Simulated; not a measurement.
A structure of fcc Au (0 0 1) on tetragonal BaTiO3 (0 0 1) (film strained to the substrate, started from cuts of the bulks and a machine-learned relaxation; slabs Ba4Ti4O12 and Au12, which can lie off the formulas) off equilibrium:

```xyz
32
Lattice="3.9857 0.0000 0.0225 0.0000 3.9857 0.0034 1.8322 -0.6384 32.4892" Properties=species:S:1:pos:R:3 pbc="T T T"
Ba     4.0776     0.0574     4.0192
Ti     2.1334     2.0910     2.1502
O      2.0286     1.9924     4.0179
O      1.9913    -0.0652     1.9926
O      3.9613     1.9532     2.0048
Ba     4.0375     0.0583     8.2136
Ti     2.0981     2.0813     6.2013
O      2.0283     1.9963     8.1108
O      2.0029    -0.0327     6.0948
O      3.9860     1.9717     6.1065
Ba     3.9818     0.0659    12.3635
Ti     1.9915     2.0877    10.3354
O      2.0155     2.0112    12.2376
O      2.0379    -0.0278    10.2265
O      4.0392     1.9736    10.2426
Ba     3.9400     0.0724    16.5633
Ti     1.9502     2.0815    14.5005
O      1.9862     2.0183    16.3550
O      2.0137     0.0028    14.3954
O      4.0124     2.0032    14.4101
Au     3.2000     0.6568    22.0728
Au     5.1919     2.6502    22.0879
Au     5.2286     0.6496    19.8845
Au     3.2315     2.6387    19.8686
Au     3.1406     0.6658    26.6068
Au     5.1335     2.6587    26.6178
Au     5.1580     0.6655    24.3656
Au     3.1650     2.6583    24.3560
Au     3.1051     0.6484    31.0545
Au     5.0962     2.6394    31.0629
Au     5.1115     0.6566    28.8947
Au     3.1183     2.6498    28.8855
```

All values below come from PBE (plane waves to 420 eV, PAW). No spin–orbit coupling; the runs are not spin-polarised. Its k-point mesh 8×8×1, Fermi–Dirac width 0.05 eV.

Q: What forces act on the atoms (eV/Å, in the order given), and what is the pressure?

A: 
| atom | Fx | Fy | Fz |
|---|---|---|---|
| Ba1 | -0.105 | -0.097 | 0.405 |
| Ti2 | -0.185 | -0.180 | 0.588 |
| O3 | 0.057 | 0.059 | -0.676 |
| O4 | 0.051 | 0.136 | -0.253 |
| O5 | 0.148 | 0.029 | -0.254 |
| Ba6 | -0.016 | -0.072 | 0.033 |
| Ti7 | 0.055 | 0.038 | 0.595 |
| O8 | 0.006 | 0.035 | -0.271 |
| O9 | 0.030 | -0.002 | -0.127 |
| O10 | -0.015 | 0.034 | -0.128 |
| Ba11 | 0.033 | -0.058 | -0.078 |
| Ti12 | -0.069 | 0.032 | 0.307 |
| O13 | 0.000 | 0.003 | -0.139 |
| O14 | 0.013 | -0.015 | -0.044 |
| O15 | 0.031 | 0.056 | -0.044 |
| Ba16 | -0.012 | 0.017 | -0.627 |
| Ti17 | -0.045 | 0.032 | 0.192 |
| O18 | 0.025 | -0.017 | 0.060 |
| O19 | 0.007 | 0.003 | 0.069 |
| O20 | 0.001 | -0.005 | 0.066 |
| Au21 | 0.008 | -0.003 | 0.288 |
| Au22 | 0.007 | -0.008 | 0.289 |
| Au23 | -0.007 | -0.001 | -0.008 |
| Au24 | -0.001 | 0.001 | -0.013 |
| Au25 | 0.000 | -0.003 | 0.073 |
| Au26 | -0.001 | -0.002 | 0.088 |
| Au27 | 0.000 | -0.001 | -0.104 |
| Au28 | 0.001 | 0.000 | -0.104 |
| Au29 | -0.016 | -0.008 | 0.159 |
| Au30 | -0.002 | 0.005 | 0.199 |
| Au31 | -0.002 | -0.007 | -0.269 |
| Au32 | 0.003 | -0.003 | -0.271 |

Pressure: -0.08 GPa.
